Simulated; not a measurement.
Take PtS₂ in the CdI2 type structure (space group P-3m1, No. 164; a = 3.559 Å, c = 4.385 Å; layered) as the base.

Structures relaxed with PBEsol-D3(BJ) (PAW; 420 eV plane waves; spin-orbit coupling left out), earlier PAW set. This level pulls the layers of PtS₂ much too close together: c comes out far shorter than measured, so the base's lines with l ≠ 0 lie at higher angles than in a real sample.

Base:

Simulated powder pattern, Mo Kα, λ = 0.71073 Å (kinematic, ideal powder, no thermal factors, no anomalous dispersion; the 8 strongest lines at most, above 2 %, up to 2θ = 40°):

```json
[
 {"2θ (°)": "9.30", "I/Imax (%)": "50", "hkl": "(001)"},
 {"2θ (°)": "13.24", "I/Imax (%)": "50", "hkl": "(100)"},
 {"2θ (°)": "16.20", "I/Imax (%)": "100", "hkl": "(101)"},
 {"2θ (°)": "22.95", "I/Imax (%)": "47", "hkl": "(012)"},
 {"2θ (°)": "23.04", "I/Imax (%)": "30", "hkl": "(110)"},
 {"2θ (°)": "24.89", "I/Imax (%)": "26", "hkl": "(111)"},
 {"2θ (°)": "28.29", "I/Imax (%)": "22", "hkl": "(021)"},
 {"2θ (°)": "36.79", "I/Imax (%)": "19", "hkl": "(211)"}
]
```

Modification: full substitution S → Pb, then cell and atoms are relaxed.

After the change:

Simulated powder pattern, Mo Kα, λ = 0.71073 Å (kinematic, ideal powder, no thermal factors, no anomalous dispersion; the 8 strongest lines at most, above 2 %, up to 2θ = 40°):

```
2θ (°)  I/Imax (%)    hkl
------  ----------  -----
14.37          100  (101)
18.58           49  (012)
22.03           34  (110)
26.40           20  (021)
28.97           14  (202)
30.18           22  (113)
34.64           18  (211)
36.69           21  (105)
```

The indices refer to each structure's own conventional cell; one index is shown for lines that coincide.

Whether these cells are dynamically stable was not tested. As relaxed here, PtPb2 is a hypothetical phase, not in the database extracts checked. All final runs are without spin polarisation. PtPb2 changed shape or symmetry markedly on relaxing and may have left the parent's structure type.
